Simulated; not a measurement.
System: antifluorite Rb2S. Method: r²SCAN (PAW).

Run with plane-wave cutoff 500 eV, 10×10×10 k mesh, Fermi–Dirac smearing 0.05 eV, scalar-relativistic PAW data made under PBE.

Computed at the level's own relaxed cell.

### Question
Estimate the volume per atom, lattice parameter a and band gap that the calculation returns.

### Answer

volume per atom: 39.15 Å³/atom
lattice parameter a: 7.774 Å
band gap: 2.36 eV (on the SCF k mesh)

Spin–orbit coupling is not included.

Static lattice: no zero-point or thermal effects.

It cost around 40 core-seconds (rough) of CPU time.

The program is a first-principles code.
